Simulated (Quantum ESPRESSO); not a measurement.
# Habitual settings against a tight run: SrTiO3 (P1, 5 atoms in the cell)

Self-consistent single point.

```
SrTiO3
1.0
    3.91270     0.00000     0.00000
    0.00000     3.91270     0.00000
    0.00000     0.00000     3.91270
Sr Ti O
1 1 3
Direct
  0.00737   0.00319   0.99951
  0.49827   0.49680   0.49706
  0.49053   0.00332   0.49943
  0.00778   0.49685   0.49682
  0.49606   0.49983   0.00717
```

Computed with PBEsol, SSSP 1.1.2 efficiency (PBE) pseudopotentials (plane waves; Quantum ESPRESSO).

Base settings: ecutwfc = 55 Ry; ecutrho = 440 Ry; occupations = fixed; input_dft = pbesol; potentials = {Sr: Sr_pbe_v1.uspp.F.UPF, Ti: ti_pbe_v1.4.uspp.F.UPF, O: O.pbe-n-kjpaw_psl.0.1.UPF}; K_POINTS = automatic 6 6 6 0 0 0; nbnd = 26; conv_thr = 1e-10 Ry; mixing_beta = 0.3.

Tight run (finer mesh or higher cutoff; not a proven limit): ecutwfc: 55 Ry → 77 Ry; ecutrho: 440 Ry → 616 Ry; conv_thr: 1e-10 Ry → 7.3e-11 Ry; K_POINTS: automatic 6 6 6 0 0 0 → automatic 9 9 9 0 0 0. It gave top of the valence band (on the code's own zero) 9.82 eV; gap on the k-point mesh 1.90 eV; pressure -2.69 GPa; largest force (vector length) 0.604 eV/Å.

Quick runs, as changes from the base:
- A: the base itself
- B: ecutwfc: 55 Ry → 25 Ry; ecutrho: 440 Ry → 200 Ry; input_dft: pbesol → default; pseudopotentials: {Sr: Sr_pbe_v1.uspp.F.UPF, Ti: ti_pbe_v1.4.uspp.F.UPF, O: O.pbe-n-kjpaw_psl.0.1.UPF} → {Sr: sr_lda_v1.uspp.F.UPF, Ti: ti_lda_v1.4.uspp.F.UPF, O: o_lda_v1.2.uspp.F.UPF}; K_POINTS: automatic 6 6 6 0 0 0 → automatic 8 8 8 1 1 1 [LDA (PZ)]
- C: ecutwfc: 55 Ry → 28 Ry; ecutrho: 440 Ry → 224 Ry; occupations: fixed → smearing; nbnd: 26 → default; K_POINTS: automatic 6 6 6 0 0 0 → automatic 2 2 2 0 0 0; smearing: default → methfessel-paxton; degauss: default → 0.036749 Ry
- D: ecutwfc: 55 Ry → 38 Ry; ecutrho: 440 Ry → 304 Ry; occupations: fixed → smearing; nbnd: 26 → default; K_POINTS: automatic 6 6 6 0 0 0 → automatic 8 8 8 1 1 1; smearing: default → gaussian; degauss: default → 0.036749 Ry
- E: K_POINTS: automatic 6 6 6 0 0 0 → automatic 4 4 4 1 1 1
- F: ecutwfc: 55 Ry → 44 Ry; ecutrho: 440 Ry → 352 Ry; occupations: fixed → smearing; nbnd: 26 → default; K_POINTS: automatic 6 6 6 0 0 0 → automatic 2 2 2 0 0 0; smearing: default → fermi-dirac; degauss: default → 0.0099958 Ry

Energies are extrapolated to zero smearing width, which holds to low order in the width alone (under cold and Methfessel-Paxton smearing the free energy itself is taken).

Dashes: energy of B, another energy zero; time of C, under 30 s.

Gaps are read on each run's own mesh, which may miss the band edges.

† marks runs with another functional, U, potentials or spin treatment: their distance from the tight run is not a convergence error alone.

The count of work is k-points × plane waves × bands × iterations; it is no time. Core times come from one kind of shared machine and are given to one figure; runs under 30 s give none.

The starting cell comes from a database of computed structures (which also holds hypothetical and non-ambient phases and stackings), without a prior relaxation at this level. Its atoms were displaced at random from the sites of space group no. 221.

```tsv
run	energy less tight (meV/atom)	pressure less tight (GPa)	largest miss in a force vector (eV/Å)	gap on the mesh less tight (eV)	count of work / tight	core time / tight (rough)
A	9.9	0.03	0.002	-0.046	0.18	0.2
B†	–	-37.91	0.069	0.132	0.12	0.09
C	964.6	-47.52	0.758	-0.406	0.0050	–
D	59.4	-5.55	0.005	0.168	0.22	0.2
E	7.0	0.00	0.027	0.696	0.057	0.06
F	166.1	1.77	0.703	-0.401	0.0094	0.03
```

The base run finds a smaller gap than the tight one, whose mesh may miss a band edge.

Among the runs at the tight run's level, the energy misses run from 7.0 to 964.6 meV/atom.
